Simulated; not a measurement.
Start from MgTe in the wurtzite structure (space group P6_3mc, No. 186; a = 4.5609 Å, c = 7.4130 Å).

The values are results of PBEsol (PAW, no spin-orbit coupling), not measurements.

For the base:

```
Quantity                   Value
-------------------  -----------
Gap character        direct at Γ
Smallest direct gap      2.39 eV
```

The change: the cell is scaled by 0.9453 in all directions; the atoms relax in the strained cell.

Q: What happens to the gap character?

A: The gap character goes from direct at Γ to indirect, from Γ to a point on the line L–M, nearer to L.

Q: What does the calculation give for the smallest direct gap after the change?

A: The smallest direct gap grows by 0.796 eV, from 2.39 eV to 3.18 eV.

Spin-orbit coupling, missing from the scalar runs, can matter with Te. Whether these cells are dynamically stable was not tested.
